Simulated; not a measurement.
A run: HfO2 with a change (biaxial strain +0.50 %, plane normal [001], relaxed out of plane); PBE, spin-orbit coupling left out.

Input:

Input:
```yaml
crystal:
  lattice:
    - [3.6225403023, 0, 0]
    - [0, 3.6225403023, 0]
    - [1.8112701512, -1.8112701512, 2.542406971]
  atoms:
    - { symbol: Hf, position: [0, 0, 0] }
    - { symbol: O, position: [0.75, 0.75, 0.5] }
    - { symbol: O, position: [0.25, 0.25, 0.5] }
basis: { ecutwfc: 420, ecutrho_ratio: 4, xc_grid: 2, fft_grid_basis: typed }
kpoints: { mp_grid: { grid: [11, 11, 11] } }
hamiltonian:
  xc: pbe
  dispersion: none
  pseudopotentials: { kind: paw }
scf: { occupations: { method: fermi_dirac, width: 0.05 } }
relax: { f_tol: 0.005, max_steps: 50, cell: { stress_tol: 0.01, fix: [a, b, gamma] } }
output: { forces: true, stress: true }
checkpoint: { write: state.ck, write_every: 1000 }
```

Output (explanatory and most iteration lines left out):

```
Relaxation: its limit of steps is 50 (relax.max_steps)
Pseudopotential: Hf, paw, valence charge 26
Pseudopotential: O, paw, valence charge 6
Crystal: 3 atoms, lattice volume = 33.363 Å³
Basis set: ecut = 420 eV, 645 PW (Γ), exchange–correlation on 50×50×50 points (8 copies of the dense FFT grid, shifted against one another)
Bands: 23, of which v1, the nominal top of the filled ones, is band 19 counted from 1 (18 counted from 0)
Symmetry: 16 space group operations
Space group: I4/mmm (ITA 139), of the structure as read, at distance tolerance 3.2e-5 Å
k-points: 126 of 1331
Functional: x = pbe(κ = 0.804, μ = 0.2195149727645171), c = pbe(β = 0.06672455060314922)
SCF iter   1: F=—  HF=-16861.405946 eV  |F-HF|=—  |Δ(HF+E_count)|=         —  Δρ=2.41e-3  dr2=1.40e-3  ethr=1.77e-3  ⟨swp⟩=4.5  Hψ=10590  notcnv=0
SCF iter   2: F=—  HF=-16861.406883 eV  |F-HF|=—  |Δ(HF+E_count)|=   9.37e-4  Δρ=1.83e-3  dr2=8.07e-4  ethr=3.69e-6  ⟨swp⟩=2.0  Hψ=6024  notcnv=0
SCF 1 converged in 6 iterations: F = -16861.407054 eV  dr2 = 2.85e-8
relax step   1: F+E_penalty+E_count = -16861.40705397 eV  Δ(F+E_penalty+E_count) = +0.000e0 eV  max|allowed force component| = 8.095e-18 eV/Å  Δτ_max = 0.0000 Å  P = -1.801 GPa  Ω = 33.363 Å³  fix = [a, b, gamma]  reactions: a -2.913, b -2.913 GPa  (6 SCF iters, dr2 threshold 1.00e-7 eV, accepted)
[... steps on the carried basis left out ...]
relax step   5: F+E_penalty+E_count = -16861.40704574 eV  Δ(F+E_penalty+E_count) = +4.093e-6 eV  max|allowed force component| = 6.939e-18 eV/Å  Δτ_max = 0.0000 Å  P = -1.988 GPa  Ω = 33.390 Å³  energy of the carried Pulay correction = -4.123e-6 eV  fix = [a, b, gamma]  reactions: a -2.983, b -2.983 GPa  (4 SCF iters, dr2 threshold 4.00e-10 eV, accepted)
Crystal: 3 atoms, lattice volume = 33.390 Å³
SCF iter   1: F=—  HF=-16861.406953 eV  |F-HF|=—  |Δ(HF+E_count)|=         —  Δρ=5.18e-6  dr2=5.94e-9  ethr=3.26e-8  ⟨swp⟩=3.2  Hψ=19527  notcnv=0
SCF iter   2: F=—  HF=-16861.407056 eV  |F-HF|=—  |Δ(HF+E_count)|=   1.03e-4  Δρ=6.47e-6  dr2=1.21e-8  ethr=1.56e-11  ⟨swp⟩=3.0  Hψ=7015  notcnv=0
SCF 6 converged in 6 iterations: F = -16861.407056 eV  dr2 = 2.18e-13
SCF converged after 6 iterations
Free energy (F): -16861.407056 eV
Internal energy: -16861.407056 eV  (E = F + TS)
E sigma→0 (E₀):  -16861.407056 eV
Fermi energy:    17.445838 eV
--- Forces (eV/Å), atoms counted from 1 ---
  atom   1  Hf    -0.00000000     0.00000000     0.00000000
  atom   2  O     -0.00000000     0.00000000     0.00000000
  atom   3  O      0.00000000    -0.00000000     0.00000000
--- Stress (GPa, compression-positive) ---
       -2.982676       0.000000       0.000000
        0.000000      -2.982676      -0.000000
        0.000000      -0.000000       0.000312
  P = ⅓ Tr σ = -1.9883 GPa (-19.883 kbar)
--- Relaxed structure (4 steps of the walk, 4 accepted, 2 SCFs on fresh bases) ---
  cell:  # Å, volume = 33.3898 Å³
    - [3.6225403023, 1.7514279725573813e-22, -3.562118791671055e-11]
    - [1.7514279635543314e-22, 3.6225403023, 3.5621187825152924e-11]
    - [1.8112701511750198, -1.8112701511750198, 2.5444147326575304]
  atoms:
    - { symbol: Hf, position: [3.0243035803854605e-37, 3.347416664990669e-36, 1.3340480388453307e-35] }
    - { symbol: O, position: [0.75, 0.75, 0.5] }
    - { symbol: O, position: [0.24999999999999994, 0.25, 0.5] }
```

With Hf present, leaving out spin-orbit coupling can change the band edges. No phonon test of stability was made. The cell was made from HfO2 in the fluorite structure (space group Fm-3m, No. 225) by this change: biaxial strain +0.50 %, plane normal [001], relaxed out of plane. This is not the structure that HfO2 has at room temperature and ambient pressure.
